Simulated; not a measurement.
**What Ru vacancy, symmetric start does to Ru**

Take a 24-atom supercell of Ru in the hcp (Mg type) structure (space group P6_3/mmc, No. 194; a = 2.7222 Å, c = 4.2908 Å) at its relaxed geometry as the base.

It is then changed as follows: a neutral Ru vacancy, symmetric start, atoms relaxed at fixed cell.

Level of theory: plane-wave PAW DFT at the PBE level (unnamed code 420 eV), scalar-relativistic without spin-orbit coupling. Γ-centred 6×5×6 mesh, Fermi–Dirac width 0.05 eV.

| quantity | base | changed | shift |
|---|---|---|---|
| pressure | 0.0 GPa | -3.8 GPa | -3.8 GPa |
| energy gained by relaxation | – | 0.08 eV | – |
| largest displacement of a host atom from its site in the perfect cell | – | 0.05 Å | – |

In so small a cell the defect repeats every few ångströms: this is an ordered compound, not a dilute defect. The defect started on the symmetric site and kept its symmetry, so it may sit on a saddle. All final runs are without spin polarisation. The defect cell is not spin-polarised.
